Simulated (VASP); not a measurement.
Bulk modulus of rock-salt oxides and chalcogenides of divalent metals: PBEsol against PBE

VASP (plane waves, PAW); cells keep the symmetry of their structure type. Static lattice, from a third-order Birch-Murnaghan fit over five volumes at each level.

Here x stands for PBE B0 and y for PBEsol B0.

| solid | PBE B0 (GPa) | PBEsol B0 (GPa) | cut-off (eV) |
|---|---|---|---|
| BaTe | 28.3 | 31.7 | 520 |
| PbSe | 46.5 | 53.1 | 520 |
| MgSe | 61.1 | 65.4 | 520 |
| BaO | 67.9 | 76.4 | 520 |
| MgS | 74.7 | 78.9 | 520 |
| CdO | 125.6 | 144.9 | 520 |
| MgO | 151.7 | ? | 520 |

The 6 complete rows are fitted with a straight line, y against x. With u = x - 67, the rows have u = -38.700, -20.500, -5.900, 0.900, 7.700, 58.600. Means: u 0.35000, y 75.07. About the means, the sum of products is 6308.6 and the sum of squares of u is 5446.1; the slope is their ratio. Least squares gives y = 74.66 + 1.1584·u. Residuals (row less fit): 1.87, 2.19, -2.43, 0.70, -4.68, 2.36; standard error 3.24 (degrees of freedom: 4). The slope is 1.16 with a standard error of 0.044.

Problem. Predict the withheld y at x = 151.7 from the fit, and compare with the calculation.

Solution. u = 84.700, so y = 74.66 + 1.1584 × 84.700 = 172.78 GPa. The calculation gives 160.4 GPa, 12.38 GPa below the prediction (9.6 % of the range of y in the table). The row lies outside the fitted rows, so this is an extrapolation. From the scatter of the fitted rows alone, a prediction at this place has a standard error of 5.10 GPa, so the miss is 2.4 times that.

The rows are a random draw from the solids of this series computed here; series whose standard error about the line passes 12 to 30 % of the range of y, or with no trend, aren't shown in this form.
